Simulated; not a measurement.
AlN in the zinc blende type, held in plane at the (110) lattices named and relaxed along the normal at PBE; tensile side. Left out are strains over 5 %, unequal in-plane strains and gaps under 0.1 eV.

Values marked by level come from PBE (plane waves to 420 eV, PAW); HSE06 (plane waves to 420 eV, PAW). Geometries and values that name no level are of the first. No spin–orbit coupling; PBE gaps are too small against experiment. HSE06 ran on meshes of its own (6×5×6, 6×5×7, 6×4×7); its edges and gaps are taken over the mesh and over extra points off it, mostly where PBE has its edges.

```json
[
 {"in-plane lattice of": "SiC +1 %", "in-plane strain (%)": "0.4700", "HSE06 gap (eV)": "4.49"},
 {"in-plane lattice of": "SiC +2 %", "in-plane strain (%)": "1.460", "HSE06 gap (eV)": "4.39"},
 {"in-plane lattice of": "SiC +3 %", "in-plane strain (%)": "2.460", "HSE06 gap (eV)": "4.30"},
 {"in-plane lattice of": "GaN", "in-plane strain (%)": "3.300", "HSE06 gap (eV)": "withheld"},
 {"in-plane lattice of": "ZnO", "in-plane strain (%)": "4.890", "HSE06 gap (eV)": "4.10"}
]
```

Task: Fit y = a + b x to the rows shown by least squares, with x the second column and y the third, and predict the withheld row.

Result: The fit gives a = 4.523 and b = -0.0874, with a root-mean-square miss of 0.007 on the rows shown. At x = 3.300 it predicts 4.23; the run gives 4.23, a miss of 0.00.
